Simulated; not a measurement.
```yaml
crystal:
  lattice:
    - [4.38180, 0.00000, 0.00000]
    - [-2.19090, 3.79475, 0.00000]
    - [0.00000, 0.00000, 53.66086]
  atoms:
    - { symbol: Cd, position: [0.00000, 0.00000, 0.00001] }
    - { symbol: Se, position: [0.00000, 0.00000, 0.05006] }
    - { symbol: Cd, position: [0.66667, 0.33333, 0.06665] }
    - { symbol: Se, position: [0.66667, 0.33333, 0.11666] }
    - { symbol: Cd, position: [0.33333, 0.66667, 0.13329] }
    - { symbol: Se, position: [0.33333, 0.66667, 0.18331] }
    - { symbol: Cd, position: [0.00000, 0.00000, 0.20000] }
    - { symbol: Se, position: [0.00000, 0.00000, 0.25006] }
    - { symbol: Cd, position: [0.33333, 0.66667, 0.26664] }
    - { symbol: Se, position: [0.33333, 0.66667, 0.31665] }
    - { symbol: Cd, position: [0.66667, 0.33333, 0.33334] }
    - { symbol: Se, position: [0.66667, 0.33333, 0.38340] }
    - { symbol: Cd, position: [0.33333, 0.66667, 0.39998] }
    - { symbol: Se, position: [0.33333, 0.66667, 0.45000] }
    - { symbol: Cd, position: [0.00000, 0.00000, 0.46663] }
    - { symbol: Se, position: [0.00000, 0.00000, 0.51665] }
    - { symbol: Cd, position: [0.66667, 0.33333, 0.53333] }
    - { symbol: Se, position: [0.66667, 0.33333, 0.58339] }
    - { symbol: Cd, position: [0.00000, 0.00000, 0.59997] }
    - { symbol: Se, position: [0.00000, 0.00000, 0.64999] }
    - { symbol: Cd, position: [0.33333, 0.66667, 0.66667] }
    - { symbol: Se, position: [0.33333, 0.66667, 0.71673] }
    - { symbol: Cd, position: [0.00000, 0.00000, 0.73331] }
    - { symbol: Se, position: [0.00000, 0.00000, 0.78333] }
    - { symbol: Cd, position: [0.66667, 0.33333, 0.79996] }
    - { symbol: Se, position: [0.66667, 0.33333, 0.84998] }
    - { symbol: Cd, position: [0.33333, 0.66667, 0.86667] }
    - { symbol: Se, position: [0.33333, 0.66667, 0.91672] }
    - { symbol: Cd, position: [0.66667, 0.33333, 0.93330] }
    - { symbol: Se, position: [0.66667, 0.33333, 0.98332] }
```

These are PBE (plane waves to 420 eV, PAW) values and carry that method's errors. Spin–orbit coupling is left out; PBE gaps are too small against experiment. Its k-point mesh 9×9×1, Fermi–Dirac width 0.01 eV.

Question: Which polytype is this, and how does it compare with the cubic form?

Answer: CdSe 15R (hcchc), stacking ACBABCBACABACBC, hexagonality 40 %, space group R3m (a stacking that need not occur in nature); +0.5 meV/atom against 3C, layer spacing over a = 0.8164 (ideal 0.8165).
